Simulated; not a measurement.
Base system: InHO₂ (space group Pnnm, No. 58; a = 4.5213 Å, b = 5.2824 Å, c = 3.2873 Å; a cell from a computed database, its experimental status unchecked). Axes: x, y, z lie along a, b, c of the conventional cell.

Method: plane-wave PAW DFT at the PBEsol level (unnamed code 420 eV), no spin-orbit coupling.

For the base:

```
Item                              Value
-----------------------------  --------
Width of the top valence band   0.49 eV
Pressure                       0.00 GPa
Smallest direct gap             1.98 eV
```

It is then changed as follows: biaxial strain −2.91 %, plane normal [001], relaxed out of plane (Cartesian); in-plane vectors clamped, the third vector and the atoms free.

Problem. Predict the new electron mass.

Solution. The electron mass amounts to 0.25 mₑ out of plane, 0.23 mₑ in plane (at Γ).

Problem. Predict the new width of the top valence band.

Solution. The width of the top valence band grows by 0.06 eV to 0.55 eV.

Problem. What does the calculation give for the pressure after the change?

Solution. The pressure (mean of the normal stresses, compression positive) goes from zero to 6.02 GPa.

Problem. Estimate the effect on the smallest direct gap.

Solution. The smallest direct gap rises by 0.27 eV (1.98 eV → 2.25 eV).

Problem. What does the calculation give for the out-of-plane strain after the change?

Solution. The out-of-plane strain amounts to +2.72 %.

Effective masses come from finite differences of ±0.01 Å⁻¹. In both cells the Pnnm symmetry holds each H midway between two O atoms (O–H 1.22 Å in the base). Off-centre hydrogen, as in ordinary O–H···O bonds, was not tried, and whether these cells are dynamically stable was not tested.
